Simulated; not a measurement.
BeI2 (Ibam, No. 72) was calculated with PBE-D4 (plane waves, PAW).

Run with plane-wave cutoff 500 eV, scalar-relativistic PAW data made under PBE.

Computed at the level's own relaxed cell.

Question: What does this level give for the volume per atom?

Answer: 
- volume per atom = 33.23 Å³/atom

Spin–orbit coupling is not included.

The program is a code for electronic structure.
